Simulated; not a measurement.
Input and output of a relaxation of the atoms for Ca3BiN (P4mm, 5 atoms in the cell).

Computed with LDA (PW92), default PAW files made with PBE (plane waves).

The change in words: one atom moved by 0.15 angstrom; relax: default → atoms; relax.f_tol: default → 0.03 eV/Å. Reference geometry:
```
Ca3BiN
1.0
    4.91505     0.00000     0.00000
    0.00000     4.91505     0.00000
    0.00000     0.00000     4.91505
Ca Bi N
3 1 1
Direct
  0.50000   0.00000   0.50000
  0.00000   0.50000   0.50000
  0.50000   0.50000   0.00000
  0.00000   0.00000   0.00000
  0.50000   0.50000   0.50000
```

Reference input (self-consistent single point, DFT, LDA (PW92), plane waves, default PAW files made with PBE): basis.ecutwfc = 420 eV; kpoints.mp_grid.grid = 5 5 5; hamiltonian.xc = lda; hamiltonian.pseudopotentials = {kind: paw} (the program's default PAW files); scf.occupations.method = fermi_dirac; scf.occupations.width = 0.02 eV. This run's input differs from it in these lines:

```diff
@@ -8,3 +8,3 @@
     - { symbol: Ca, position: [0.500000, 0.000000, 0.500000] }
-    - { symbol: Ca, position: [0.000000, 0.500000, 0.500000] }
+    - { symbol: Ca, position: [0.030519, 0.500000, 0.500000] }
     - { symbol: Ca, position: [0.500000, 0.500000, 0.000000] }
@@ -21,2 +21,4 @@
   occupations: { method: fermi_dirac, width: 0.02 }
+relax:
+  f_tol: 0.03
 output:
```

Log, with long lists cut:

```
   [... SCF lines of the steps left out ...]
relax step   1: F+E_penalty+E_count = -17783.31052797 eV  Δ(F+E_penalty+E_count) = +0.000e0 eV  max|allowed force component| = 7.749e-1 eV/Å  Δτ_max = 0.0000 Å  (6 SCF iters, dr2 threshold 2.25e-5 eV, accepted)
relax step   2: F+E_penalty+E_count = -17783.21602500 eV  Δ(F+E_penalty+E_count) = +9.450e-2 eV  max|allowed force component| = 7.811e-1 eV/Å  Δτ_max = 0.1968 Å  (6 SCF iters, dr2 threshold 3.75e-5 eV, rejected (line search))
relax step   3: F+E_penalty+E_count = -17783.35288574 eV  Δ(F+E_penalty+E_count) = -4.236e-2 eV  max|allowed force component| = 2.676e-1 eV/Å  Δτ_max = 0.0713 Å  (7 SCF iters, accepted)
relax step   4: F+E_penalty+E_count = -17783.36609725 eV  Δ(F+E_penalty+E_count) = -1.321e-2 eV  max|allowed force component| = 7.268e-3 eV/Å  Δτ_max = 0.0610 Å  (6 SCF iters, dr2 threshold 4.47e-6 eV, accepted)
relax step   5: F+E_penalty+E_count = -17783.36609760 eV  Δ(F+E_penalty+E_count) = -3.528e-7 eV  max|allowed force component| = 7.261e-3 eV/Å  Δτ_max = 0.0000 Å  (3 SCF iters, accepted)
the relaxation is at rest under the 8 symmetry operations that the run kept from its start: a minimum is not shown …
Stability not checked: this state was not tested for a lower state beside it, because too few of the mixer's solves of this state at the end of the SCF gave a …
Free energy (F): -17783.366098 eV
Internal energy: -17783.366096 eV  (E = F + TS)
E sigma→0 (E₀):  -17783.366097 eV
Entropy (-TS):   -0.000002 eV (-0.000 meV/atom)
Fermi energy:    8.843355 eV
--- Forces (eV/Å), atoms counted from 1 ---
  atom   1  Ca    -0.00237209    -0.00000000     0.00000000
   [... lines left out ...]
  atoms:
    - { symbol: Ca, position: [0.5062397418462758, -9.796083216569045e-37, 0.5] }
    - { symbol: Ca, position: [0.006351630575592503, 0.5, 0.5] }
    - { symbol: Ca, position: [0.5062397418462758, 0.5, 0.0] }
    - { symbol: Bi, position: [0.005954580235657603, -5.877649929941426e-36, 0.0] }
    - { symbol: N, position: [0.5057333054961981, 0.5, 0.5] }
```

The run converged.  The full log also holds: “iter 5 did not close the SCF: its close was put off for the readings that it lacked (scf_convergence_deferred on its scf_iter line)”.

Summary of the result:
Free energy E − TS (on the zero of these files): -17783.3661 eV
Gap on the k-point mesh: 0.36 eV
Pressure: -4.59 GPa
Largest force (vector length): 0.007 eV/Å
Relaxation steps: 5

The starting cell comes from a database of computed structures (which also holds hypothetical and non-ambient phases and stackings), without a prior relaxation at this level. Its lattice was rescaled by up to half a per cent. For this run, on top of that: one atom moved by 0.15 angstrom. Spin-orbit coupling is off. The relaxation keeps the symmetry of its start, so its end need not be a minimum. The program's pressure includes its estimate of the finite-basis (Pulay) stress.

Cost on one core of a shared machine: roughly 30 s.

Keys are those of the program.
